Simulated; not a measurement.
CH3 on the 1x1 (100) surface of beta Ga2O3 (cut with top plane Ga + 2 O), one in a 1x1 cell, energies for each (18.1 Å²). Energies are against CH4(g) − ½ H2(g), without zero-point or thermal terms; each row is named by its start (#2, #3: further inequivalent places of a kind).

Host crystal: beta Ga2O3, with a band gap (PBE, scalar-relativistic without spin-orbit coupling).

Calculation: PBE (plane waves to 420 eV, PAW).

Set-up: 24 atoms, 10.2 Å thick at the start under the adsorbate (thin: gaps and levels are the slab's own); mesh 6x4x1; 0.01 eV smearing; dipole correction on; 10 atoms held, the rest relaxed; each run with such symmetry as its start has; spin-polarised, no spin-orbit, no U, no dispersion correction.

A negative adsorption energy means that the adsorbate is more stable on the surface than in its reference. Starts that drift may end in the same place. Heights count from the host atoms within 0.3 Å of the top one. Moments of ungapped slabs depend on the mesh. Neighbouring CH3 groups are only 3.08 Å apart along the short cell edge. The cell has an odd number of electrons and the runs started with 1 μB on C; the three that end bonded to Ga lost this moment and ended unpolarised, so their 2.91 eV may lie above a spin-polarised state at that site.

```
starting site                                        E_ads (eV)  height (Å)  nearest host atom (Å)                     bonded to  change of the vacuum step (eV)  lateral drift (Å)  moment (μB)
---------------------------------------------------  ----------  ----------  ---------------------  ----------------------------  ------------------------------  -----------------  -----------
top O (the adsorbate rearranged the host)                  2.56        1.34                 O 1.44                             O                           -2.38                0.6          0.1
top O #2                                                   2.62        1.51                 O 1.45                             O                           -2.38                0.6          0.1
top Ga (the adsorbate is not bonded to the surface)        2.52        2.90                Ga 3.08  none within bonding distance                           -0.83                0.3          1.0
hollow Ga-O-O over Ga at depth 3.2 Å                       2.91        2.32                Ga 2.45                            Ga                           -1.36                1.3          0.0
hollow Ga over Ga at depth 9.3 Å                           2.91        2.31                Ga 2.44                            Ga                           -1.35                1.3          0.0
bridge O-O (span 2.5 Å)                                    2.91        2.32                Ga 2.45                            Ga                           -1.36                1.5          0.0
```
